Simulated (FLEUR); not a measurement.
```
LaTl
1.0
    3.97238     0.00000     0.00000
    0.00000     3.97238     0.00000
    0.00000     0.00000     3.97238
La Tl
1 1
Direct
  0.00000   0.00000   0.00000
  0.50000   0.50000   0.50000
```

Method: PBEsol, all-electron FLAPW (FLEUR), scalar-relativistic valence with spin-orbit coupling in second variation run with FLEUR.

The set-up and first iterations of a FLEUR log for LaTl (Pm-3m, 2 atoms in the cell):

```
      Welcome to FLEUR        (www.flapw.de)
      MaX-Release 8.1          (www.max-centre.eu)

 ========== k-point set info ==========
 Selected k-point list: default-1
 k-point list type: mesh
 8 x 8 x 8
 Number of k points: 90

 ------------Calculation Setup---------------------------
           1           2           3           5           6           9          10          15          18          30          45          90
 Number of basis functions:          433
 Iteration:     1   Distance:       5.82806471 me/bohr^3
 Iteration:     2   Distance:       5.35472083 me/bohr^3
 Iteration:     3   Distance:       2.25997601 me/bohr^3
 Iteration:     4   Distance:       0.71832570 me/bohr^3
 Iteration:     5   Distance:       0.46408219 me/bohr^3
```

**Question.** The run stops once the distance falls below 0.00001 me/bohr^3, or else after 80 iterations. How does it end?

**Answer.** The run ended unconverged at its limit of 80 iterations. The distance stalls near 0.00006 me/bohr^3, above the threshold of 0.00001 me/bohr^3, though the total energy is steady to about 0.01 eV. FLEUR's "Run finished successfully" doesn't mean that the threshold was met. The log goes on:

```
   [... 71 lines left out ...]
 Iteration:    77   Distance:       0.00006444 me/bohr^3
 Iteration:    78   Distance:       0.00006427 me/bohr^3
 Iteration:    79   Distance:       0.00006410 me/bohr^3
 Iteration:    80   Distance:       0.00006085 me/bohr^3
 Run finished successfully
 Stop message:
   all done

[file out, last iteration]
             iter=     80
[...]
          total density-effective poten   -5.0350373684E+04
          total charge density-energy d   -5.7733236846E+02
 Updated energy parameters for spin:           1
[...]
 fermi energy and band-weighting factors:
   [... 7 lines left out ...]

[...]
FERMIE:
          first approx. to ef    (T=0)  :   0.350882 htr   (energy of the highest occ. eigenvalue)
          number of occ. states  (T=0)  :       2163
          first approx. to seigv (T=0)  :  -4.804681 htr
          sum of weights of occ. states :  24.003906
          sum of semicore charge        :   0.000000 e
          fermi energy=   0.35087 har   work function=  -9.54760 ev
          number of valence electrons=  48.00000
     band-weighting factor for spin=    1
     k-point=    1
     k-point=    2
     k-point=    3
     k-point=    4
     k-point=    5
     k-point=    6
   [... lines left out ...]
     k-point=   26
     k-point=   27
     k-point=   28
     k-point=   29
     k-point=   30
     k-point=   31
     k-point=   32
     k-point=   33
     k-point=   34
     k-point=   35
     k-point=   36
     k-point=   37
     k-point=   38
     k-point=   39
     k-point=   40
     k-point=   41
     k-point=   42
     k-point=   43
     k-point=   44
     k-point=   45
     k-point=   46
     k-point=   47
     k-point=   48
     k-point=   49
     k-point=   50
      0.008 0.008 0.008 0.008 0.008 0.008 0.
```

The starting cell comes from a database of computed structures (which also holds hypothetical and non-ambient phases and stackings), without a prior relaxation at this level. Values depend on the basis (sphere radii, cutoffs, local orbitals), which need not be converged.

The run was DFT, PBEsol, all-electron FLAPW (FLEUR), scalar-relativistic valence with spin-orbit coupling in second variation. Main settings of its input:

```
key                            value
--------------------  --------------
Kmax                      3.8 1/bohr
GmaxXC                   13.3 1/bohr
xcFunctional                    PBEs
jspins                             1
l_soc                              T
mode                           gauss
fermiSmearingEnergy   0.00367493 Htr
mesh (inpgen div1-3)           8 8 8
inpgen gamma flag               true
Gmax                     13.3 1/bohr
numbands                           0
maxIterBroyd                      40
```

These are the values that this program gave, and no reference: the basis lacks p1/2 orbitals, which heavy p elements need under spin-orbit coupling.
